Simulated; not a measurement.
Structure of amorphous Si30N40Mo (periodic cell):

```yaml
crystal:
  lattice:
    - [9.03947, 0.03433, -0.40522]
    - [0.03461, 9.55454, 0.09938]
    - [-0.40490, 0.09920, 9.34794]
  atoms:
    - { symbol: Si, position: [0.01559, 0.43158, 0.36091] }
    - { symbol: Si, position: [0.94863, 0.17712, 0.40695] }
    - { symbol: Si, position: [0.94205, 0.80927, 0.98456] }
    - { symbol: Si, position: [0.94206, 0.91930, 0.41146] }
    - { symbol: Si, position: [0.43333, 0.47545, 0.59280] }
    - { symbol: Si, position: [0.28537, 0.76013, 0.05053] }
    - { symbol: Si, position: [0.60600, 0.52794, 0.90441] }
    - { symbol: Si, position: [0.94494, 0.50205, 0.87615] }
    - { symbol: Si, position: [0.62424, 0.21179, 0.44399] }
    - { symbol: Si, position: [0.65764, 0.78342, 0.11380] }
    - { symbol: Si, position: [0.43300, 0.22927, 0.69215] }
    - { symbol: Si, position: [0.89137, 0.38849, 0.56997] }
    - { symbol: Si, position: [0.13909, 0.33711, 0.68877] }
    - { symbol: Si, position: [0.12340, 0.74806, 0.77635] }
    - { symbol: Si, position: [0.23743, 0.71960, 0.47025] }
    - { symbol: Si, position: [0.43963, 0.96594, 0.56938] }
    - { symbol: Si, position: [0.14817, 0.05392, 0.65795] }
    - { symbol: Si, position: [0.98839, 0.26191, 0.09077] }
    - { symbol: Si, position: [0.95421, 0.67948, 0.52068] }
    - { symbol: Si, position: [0.72199, 0.92377, 0.62464] }
    - { symbol: Si, position: [0.47140, 0.72882, 0.80912] }
    - { symbol: Si, position: [0.21708, 0.45933, 0.13223] }
    - { symbol: Si, position: [0.51376, 0.34735, 0.18185] }
    - { symbol: Si, position: [0.63197, 0.00370, 0.86321] }
    - { symbol: Si, position: [0.01507, 0.68751, 0.21191] }
    - { symbol: Si, position: [0.42483, 0.92003, 0.28272] }
    - { symbol: Si, position: [0.27533, 0.10864, 0.16593] }
    - { symbol: Si, position: [0.47261, 0.60449, 0.29275] }
    - { symbol: Si, position: [0.72705, 0.08909, 0.16230] }
    - { symbol: Si, position: [0.68261, 0.28907, 0.92648] }
    - { symbol: N, position: [0.55203, 0.77509, 0.26403] }
    - { symbol: N, position: [0.34229, 0.86665, 0.44619] }
    - { symbol: N, position: [0.13368, 0.67700, 0.61207] }
    - { symbol: N, position: [0.80415, 0.24233, 0.50708] }
    - { symbol: N, position: [0.51606, 0.31292, 0.55115] }
    - { symbol: N, position: [0.09926, 0.11747, 0.07975] }
    - { symbol: N, position: [0.10595, 0.76092, 0.08415] }
    - { symbol: N, position: [0.09781, 0.18322, 0.76439] }
    - { symbol: N, position: [0.76581, 0.44170, 0.86669] }
    - { symbol: N, position: [0.32054, 0.37704, 0.70651] }
    - { symbol: N, position: [0.09448, 0.92268, 0.76529] }
    - { symbol: N, position: [0.05383, 0.04185, 0.49086] }
    - { symbol: N, position: [0.88212, 0.53059, 0.44858] }
    - { symbol: N, position: [0.34539, 0.60122, 0.13515] }
    - { symbol: N, position: [0.36932, 0.58984, 0.45150] }
    - { symbol: N, position: [0.85276, 0.03362, 0.29661] }
    - { symbol: N, position: [0.84241, 0.73045, 0.12891] }
    - { symbol: N, position: [0.95824, 0.29375, 0.26258] }
    - { symbol: N, position: [0.99277, 0.44367, 0.71848] }
    - { symbol: N, position: [0.58054, 0.46495, 0.29905] }
    - { symbol: N, position: [0.29773, 0.73646, 0.86699] }
    - { symbol: N, position: [0.64946, 0.95903, 0.04685] }
    - { symbol: N, position: [0.55540, 0.38781, 0.00735] }
    - { symbol: N, position: [0.83598, 0.82243, 0.53013] }
    - { symbol: N, position: [0.04734, 0.76862, 0.37585] }
    - { symbol: N, position: [0.52036, 0.57679, 0.73001] }
    - { symbol: N, position: [0.06946, 0.32369, 0.50666] }
    - { symbol: N, position: [0.32020, 0.30196, 0.16906] }
    - { symbol: N, position: [0.60111, 0.03302, 0.51048] }
    - { symbol: N, position: [0.81564, 0.18897, 0.02468] }
    - { symbol: N, position: [0.53954, 0.87940, 0.72346] }
    - { symbol: N, position: [0.05723, 0.41595, 0.01258] }
    - { symbol: N, position: [0.96471, 0.68119, 0.84908] }
    - { symbol: N, position: [0.11219, 0.53653, 0.26400] }
    - { symbol: N, position: [0.33856, 0.92735, 0.11291] }
    - { symbol: N, position: [0.60736, 0.19419, 0.25073] }
    - { symbol: N, position: [0.59053, 0.69531, 0.96240] }
    - { symbol: N, position: [0.56500, 0.17263, 0.82950] }
    - { symbol: N, position: [0.33221, 0.08624, 0.63698] }
    - { symbol: N, position: [0.79215, 0.99017, 0.78069] }
    - { symbol: Mo, position: [0.98548, 0.04920, 0.89326] }
```

Methods: PBE, scalar-relativistic without spin-orbit coupling; r2SCAN, scalar-relativistic without spin-orbit coupling; HSE06, scalar-relativistic without spin-orbit coupling. Neutral PBE cell, which sets geometry, pressure and energy: sampling: a 2×2×2 Γ-centred mesh; Fermi-Dirac width 0.01 eV; collinear spin, started from moments on atoms. The usual formal charges leave 6 electrons over, so the level spacing at the Fermi energy parts defect or band states and needn't be the band gap. In the spin-polarised cell the level spacing at the Fermi energy can part levels of unlike spin. Exact exchange is cut at the faces of this 9 Å cell, which leaves hybrid gaps a finite-size error.

A CHGNet melt-quench gave the starting glass, which DFT then relaxed. N atoms were pushed apart under 1.9 Å during the dynamics, to hinder bonds among them. The hot cell started wider than the set density and was brought back towards it in steps. It is the lowest in DFT energy of 2 quenches. It is a model cell: composition and starting density were chosen by hand, and all elements were melted together. No dispersion term was used. Its density started from a set value of 3.09 and ended at 3.09 g/cm³. Cooling (nominally 450 K/ps over its main leg) ran many orders faster than in experiment, which tends to leave more defects and strain. One small periodic cell is one sample of the glass; other quenches scatter about these values. The volume was held where the preparation left it and the shape relaxed. Cycles of charging lowered its energy after that relaxation.

**Question.** Give the pressure, the energy against reference phases and the spacing of the highest filled and lowest empty levels.

**Answer.** 
| Quantity | Value |
|---|---|
| Pressure on a 2×2×2 Γ-centred mesh | 5.95 GPa |
| Largest force and stress component on that mesh (the relaxation ran on the zone centre alone) | 0.29 eV/Å and 6.3 GPa |
| Energy relative to beta Si3N4 + bcc Mo (lowest mix at this level among the phases computed, not always the ambient ones) | 0.392 eV/atom |
| Level spacing at the Fermi energy on a 2×2×2 Γ-centred mesh (PBE) | 0.61 eV |
| Level spacing at the Fermi energy at the zone centre (PBE) | 0.67 eV |
| Level spacing at the Fermi energy at the zone centre (r2SCAN) | 1.06 eV |
| Level spacing at the Fermi energy at the zone centre (HSE06) | 2.08 eV |
| Net moment | 2.00 μB |

**Question.** At PBE and the zone centre, how localised are the states just below and above the Fermi level (participation number: the atoms over which a state spreads)?

**Answer.** The highest filled state is spread over 3.5 atoms' worth, largest on Mo71, with weights by element (charge in smoothed Voronoi cells) Mo 0.52, N 0.36, Si 0.12. The lowest empty state is spread over 6.1 atoms' worth, largest on Mo71, with weights by element (charge in smoothed Voronoi cells) Mo 0.37, N 0.37, Si 0.26.

At PBE the levels on both sides of the Fermi level are localised states centred on Mo, so their spacing isn't the gap of the glass around it.

Neighbours within Si-Si 2.60 Å, Si-N 2.14 Å, Si-Mo 2.74 Å, N-N 1.70 Å, N-Mo 2.48 Å, Mo-Mo 3.04 Å count as bonded. Two cations that share two anions don't count as bonded, nor two that share one unless they lie closer than Si-Si 2.38 Å, Si-Mo 2.66 Å, Mo-Mo 2.95 Å.

Added carriers, by PBE, scalar-relativistic without spin-orbit coupling on the zone centre alone. Charged cells keep the cell fixed and stand in a uniform background, with no image correction, at a width of 0.01 eV; where the count is odd the moment is locked at 1 μB, unless the neutral cell bore moments. Each starts from the undistorted neutral geometry alone. PBE's self-interaction favours spread-out carriers, so it can miss traps that a hybrid finds.

**Question.** What happens at PBE when the cell takes an extra electron and the atoms relax?

**Answer.** Relaxation lowers the charged cell by 0.18 eV. The largest moves are Mo71 0.07 Å, Si18 0.06 Å, Si27 0.05 Å, N52 0.05 Å. The neutral cell had unpaired spins already, so no single level is told as the carrier's. No bond crosses its cut-off with a change of over 0.15 Å (metal-metal contacts aside). Made neutral again at that geometry, the cell lies +0.21 eV from the neutral start.

**Question.** What happens at PBE when the cell takes a hole and the atoms relax?

**Answer.** Relaxation lowers the charged cell by 0.26 eV. The largest moves are N70 0.12 Å, N36 0.09 Å, N61 0.07 Å, N41 0.06 Å. The neutral cell had unpaired spins already, so no single level is told as the carrier's. No bond crosses its cut-off with a change of over 0.15 Å (metal-metal contacts aside). Made neutral again at that geometry, the cell lies +0.25 eV from the neutral start.

Ahead of the cycles of charging, a PBE run started with 1 μB on atoms that lack a bond or may hold spare charge kept moments and lay lower, so the cell was relaxed again with them.
